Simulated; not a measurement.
Starting geometry of a relaxation of a model of amorphous Al$_{28}$O$_{45}$B$_{2}$, as a machine-learned potential (CHGNet) left it. It is a model cell: composition and starting density were chosen by hand, and all elements were melted together.

```xyz
75
Lattice="9.3833 0.0000 0.0000 0.0000 9.3833 0.0000 0.0000 0.0000 9.3833" Properties=species:S:1:pos:R:3 pbc="T T T"
Al     5.2442     0.2812     5.8383
Al     4.5015     4.3847     5.8608
Al     2.4699     1.4608     1.4483
Al     7.0770     2.4108     6.0747
Al     5.0446     2.7586     8.2318
Al     1.9851     3.9332     8.5765
Al     0.8798     7.2543     8.0470
Al     8.4578     4.8165     4.4223
Al     2.0721     6.0682     4.9314
Al     2.6789     8.1847     0.8968
Al     7.6896     9.0883     7.8700
Al     6.2252     6.8675     5.5890
Al     9.0841     2.0986     8.6121
Al     6.8833     6.7481     8.5528
Al     4.5577     9.1260     3.1557
Al     4.7707     9.2618     8.8449
Al     9.2086     6.3559     1.2680
Al     7.0526     4.2241     1.2990
Al     9.2700     9.3453     1.5714
Al     0.0669     3.1734     1.7905
Al     2.3384     4.5414     2.3261
Al     0.8107     3.0718     5.6975
Al     3.6838     6.0820     7.8192
Al     8.8616     7.8431     4.1562
Al     4.6881     6.3487     3.3004
Al     1.8906     9.1366     5.5755
Al     7.3628     1.1882     3.4657
Al     2.8713     1.9804     4.1573
O      8.7622     7.7166     2.3562
O      3.3950     5.9801     6.0703
O      8.4707     7.3863     7.8023
O      3.6265     0.1687     4.9389
O      1.6313     8.5191     7.1472
O      3.3116     3.3188     5.1396
O      5.6327     4.0835     0.0709
O      8.9002     0.3789     9.2335
O      0.8827     4.9337     1.4466
O      8.7772     1.5382     2.3567
O      2.9809     5.6863     3.4524
O      8.2521     4.4236     2.7274
O      5.3913     7.8046     4.1798
O      1.7853     2.9087     2.8161
O      1.0525     7.4366     0.4324
O      8.3802     3.2230     5.2416
O      1.7982     5.6755     8.1019
O      7.8479     1.4597     7.3385
O      8.2943     0.0259     4.4142
O      5.4118     5.3254     1.9727
O      6.1193     0.3837     2.3256
O      6.3852     8.4288     8.9916
O      3.7593     1.3612     2.7389
O      3.8579     7.7857     2.2284
O      5.8406     3.4364     6.7477
O      3.6434     3.9458     7.8251
O      1.4190     2.5381     0.3668
O      0.8346     4.7904     4.9783
O      1.2313     7.6591     4.6611
O      5.5291     1.5381     0.2563
O      3.7877     7.5078     8.8779
O      3.2658     0.4045     0.2516
O      6.4026     2.6778     2.2317
O      7.9400     6.4614     4.8902
O      1.4163     1.4552     5.1404
O      0.7883     3.0775     7.4558
O      6.4833     8.5186     6.4083
O      5.5172     5.3635     4.7118
O      8.3163     3.2554     0.3495
O      5.6739     6.1668     7.3517
O      1.5805     0.0124     1.9776
O      6.1678     1.4965     4.8583
O      3.4142     4.4184     0.9336
O      4.7623     1.0224     7.3905
O      7.6613     5.8608     0.5015
B      5.9550     1.5827     1.5622
B      4.7612     4.6403     0.9806
```

The numbers are results of PBE, scalar-relativistic without spin-orbit coupling (plane waves to 420 eV, PAW), not measurements. Sampling: the zone centre alone; Fermi-Dirac width 0.02 eV; no spin polarisation. The cell may change its volume and shape.

Cut-offs for bonds: Al-Al 2.66 Å, Al-O 2.28 Å, Al-B 2.25 Å, O-O 1.58 Å, O-B 1.80 Å, B-B 1.97 Å. Two cations that share two anions don't count as bonded, nor two that share one unless they lie closer than Al-Al 2.59 Å, Al-B 2.19 Å, B-B 1.80 Å.

Q: What does the relaxation do?

A: The energy falls by 14 meV/atom in 17 steps, and the largest force component goes from 0.27 to 0.029 eV/Å. Self-consistency was reached. The volume changes by +0.5 %, to 830.6 Å³ (the energy change holds a step of up to some meV/atom where a fresh plane-wave basis is taken at the new cell). Stress components of up to 0.1 GPa stay. Mean coordination at one set of cut-offs (metal atoms count anions alone where O, N, F or Cl are present): Al 4.61 to 4.54, O 3.00 to 2.96, B 3.00 to 3.00.

Q: Which 12 atoms move most, and how (Å, apart from the cell's own change and a common shift)?

A: 
| atom | dx | dy | dz |
|---|---|---|---|
| Al15 | 0.18 | -0.07 | -0.25 |
| O32 | -0.14 | 0.00 | 0.22 |
| O34 | 0.21 | -0.05 | -0.12 |
| O33 | -0.19 | 0.11 | 0.06 |
| O71 | 0.07 | -0.09 | 0.17 |
| O52 | 0.09 | -0.10 | -0.14 |
| Al22 | -0.18 | -0.05 | 0.04 |
| Al1 | -0.12 | 0.11 | 0.03 |
| O49 | 0.12 | -0.05 | -0.09 |
| O51 | 0.04 | -0.10 | 0.10 |
| O37 | 0.01 | 0.03 | 0.14 |
| O35 | -0.02 | 0.14 | 0.02 |
